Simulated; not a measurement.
# Convergence study of the k-point mesh for NiSb (P3m1, 4 atoms in the cell)

```
CELL_PARAMETERS angstrom
      1.95911    -3.39327     0.00000
      1.95911     3.39327     0.00000
      0.00000     0.00000     5.11461
ATOMIC_POSITIONS crystal
  Ni 0.00000 0.00000 0.50978
  Ni 0.00000 0.00000 0.00000
  Sb 0.33333 0.66667 0.25000
  Sb 0.66667 0.33333 0.75000
```

Computed with PBE (plane waves, PAW).

Base settings: basis.ecutwfc = 30.9 Ry; kpoints.mp_grid.grid = 10 10 7; hamiltonian.xc = pbe; hamiltonian.pseudopotentials = {kind: paw} (the program's default PAW files); scf.occupations.method = gaussian; scf.occupations.width = 0.0073 Ry.

The second cell is the first with its lattice scaled by 0.98.

Only quantities that move along the ladder and can be compared are tabulated.

The count of work is k-points × plane waves × bands × iterations; it is no time. Core times come from one kind of shared machine, to one figure; runs under 30 s give none.

The starting cell has typed, rounded lattice constants, without a prior relaxation at this level. Its lattice was rescaled by up to half a per cent. One atom was moved a little off its site on purpose. Spin polarisation is off. In the base run, with a pressure of about 5 GPa the cell is away from its equilibrium volume at this level. The program's pressure includes its estimate of the finite-basis (Pulay) stress.

| kpoints.mp_grid.grid | free energy less the last step's (meV/atom) | energy of the compressed cell less the first (meV/atom) | pressure (GPa) | largest difference of a force vector from the last step's (eV/Å) | count of work / last | core time / last (rough) |
|---|---|---|---|---|---|---|
| 2 2 1 | -29.71 | 84.52 | 8.64 | 0.017 | 0.0019 | – |
| 3 3 2 | 63.25 | 72.66 | 7.19 | 0.077 | 0.0048 | – |
| 5 5 3 | -2.23 | 58.25 | 4.80 | 0.007 | 0.0095 | – |
| 6 6 4 | 5.64 | 58.14 | 4.87 | 0.010 | 0.019 | – |
| 8 8 5 | 0.30 | 56.64 | 4.62 | 0.004 | 0.032 | – |
| 9 9 6 | -1.26 | 56.72 | 4.65 | 0.009 | 0.058 | – |
| 10 10 7 | 0.43 | 57.36 | 4.78 | 0.005 | 0.064 | – |
| 13 13 9 | 0.42 | 57.06 | 4.75 | 0.002 | 0.13 | – |
| 15 15 10 | 0.01 | 57.07 | 4.70 | 0.001 | 0.22 | 0.3 |
| 19 19 13 | 0.03 | 56.98 | 4.71 | 0.000 | 0.43 | 0.5 |
| 21 21 14 | 0.00 | 57.15 | 4.73 | 0.001 | 0.56 | 1 |
| 26 26 17 | 0.00 | 57.07 | 4.71 | 0.000 | 1.0 | 1 |

Coarsest kpoints.mp_grid.grid that holds the forces within 0.02 eV/Å of the last step, with all finer ones: 5 5 3, at 0.0095 of the last step's count of work; the step before is off by 0.077 eV/Å.

Coarsest kpoints.mp_grid.grid that holds the pressure within 0.2 GPa of the last step, with all finer ones: 5 5 3, at 0.0095 of the last step's count of work; the step before is off by 2.5 GPa.

Coarsest kpoints.mp_grid.grid that holds the energy of the compressed cell less the first within 0.2 meV/atom of the last step, with all finer ones: 13 13 9, at 0.13 of the last step's count of work; the step before is off by 0.29 meV/atom.

The energy difference between the two cells stays within 1 meV/atom of the last step's from 8 8 5 on, the total only from 10 10 7 on: much of the error is common to both cells and cancels.

Two neighbours can agree and both be off: 5 5 3 and 6 6 4 differ by 0.12 meV/atom in the energy of the compressed cell less the first, yet lie about 1.1 meV/atom from the last step.

Keys are those of the program.
